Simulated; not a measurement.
The starting structures come from a database of crystals and need not be the phases stable at ambient conditions.

# Evanescent states of KSrCO3F (P-6m2, not sure to be the ambient phase, 7 atoms a cell, 16.7 Å³ an atom, -3 GPa at this level) along the normal of (100)

These are r2SCAN (plane waves, PAW) values and carry that method's errors.

The gap is the functional's own. No spin-orbit coupling.

Energies count from the valence-band top; κ is the least over a 6×6 mesh across the current.

```json
[
 {"E (eV)": "0.11", "κ (1/Å)": "0.188", "where": "off Γ"},
 {"E (eV)": "0.33", "κ (1/Å)": "0.304", "where": "off Γ"},
 {"E (eV)": "0.55", "κ (1/Å)": "0.370", "where": "off Γ"},
 {"E (eV)": "0.77", "κ (1/Å)": "0.415", "where": "off Γ"},
 {"E (eV)": "0.99", "κ (1/Å)": "0.449", "where": "off Γ"},
 {"E (eV)": "1.21", "κ (1/Å)": "___", "where": "off Γ"},
 {"E (eV)": "1.43", "κ (1/Å)": "___", "where": "Γ"},
 {"E (eV)": "1.65", "κ (1/Å)": "___", "where": "Γ"},
 {"E (eV)": "1.87", "κ (1/Å)": "___", "where": "Γ"},
 {"E (eV)": "2.09", "κ (1/Å)": "___", "where": "Γ"},
 {"E (eV)": "2.31", "κ (1/Å)": "___", "where": "Γ"},
 {"E (eV)": "2.53", "κ (1/Å)": "___", "where": "Γ"},
 {"E (eV)": "2.75", "κ (1/Å)": "___", "where": "Γ"},
 {"E (eV)": "2.97", "κ (1/Å)": "___", "where": "Γ"},
 {"E (eV)": "3.19", "κ (1/Å)": "___", "where": "Γ"},
 {"E (eV)": "3.41", "κ (1/Å)": "___", "where": "Γ"},
 {"E (eV)": "3.63", "κ (1/Å)": "0.375", "where": "Γ"},
 {"E (eV)": "3.85", "κ (1/Å)": "0.340", "where": "Γ"},
 {"E (eV)": "4.07", "κ (1/Å)": "0.296", "where": "Γ"},
 {"E (eV)": "4.29", "κ (1/Å)": "0.239", "where": "Γ"},
 {"E (eV)": "4.51", "κ (1/Å)": "0.154", "where": "Γ"}
]
```

### Question
Fill in the missing entries.

### Answer

- 1.21, κ (1/Å): 0.476
- 1.43, κ (1/Å): 0.486
- 1.65, κ (1/Å): 0.489
- 1.87, κ (1/Å): 0.488
- 2.09, κ (1/Å): 0.486
- 2.31, κ (1/Å): 0.480
- 2.53, κ (1/Å): 0.472
- 2.75, κ (1/Å): 0.460
- 2.97, κ (1/Å): 0.445
- 3.19, κ (1/Å): 0.427
- 3.41, κ (1/Å): 0.403
